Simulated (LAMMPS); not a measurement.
Impacts of C atoms on a fresh (001) slab of Si (diamond structure) at 300 K, 0° from the normal (azimuth 0°), up to 40 at each energy; slab depth and time followed grow with the energy.

Model: classical MD, pair style tersoff/zbl, file SiC.tersoff.zbl; code LAMMPS.

```json
[
 {"energy (eV)": "20", "mean depth of stopped ions": "2.1 ± 0.4 Å", "reflected": "?", "sputter yield": "?", "vacant sites below 4 Å": "?"},
 {"energy (eV)": "50", "mean depth of stopped ions": "3.6 ± 0.8 Å", "reflected": "4 of 40", "sputter yield": "?", "vacant sites below 4 Å": "0.28 ± 0.09"},
 {"energy (eV)": "100", "mean depth of stopped ions": "5.5 ± 0.9 Å", "reflected": "3 of 40", "sputter yield": "0.12 ± 0.05 atoms/ion", "vacant sites below 4 Å": "1.2 ± 0.1"},
 {"energy (eV)": "200", "mean depth of stopped ions": "14 ± 1 Å", "reflected": "5 of 40", "sputter yield": "0.15 ± 0.07 atoms/ion", "vacant sites below 4 Å": "3.7 ± 0.2"}
]
```

Problem. Some entries are withheld; supply them.

Solution. 
- 20, reflected: 6 of 40
- 20, sputter yield: 0 atoms/ion
- 20, vacant sites below 4 Å: 0.07 ± 0.04
- 50, sputter yield: 0.03 ± 0.02 atoms/ion

Caution: no electronic stopping, which lengthens ranges.

Caution: depths under zero lie above the old surface, the extra atoms can include the ion, and sites are counted after a short relaxation.

Caution: the (001) face starts bulk-cut, without dimer rows.

Caution (3 of the 4 rows): some ions came near the held bottom, so the tail is cut.
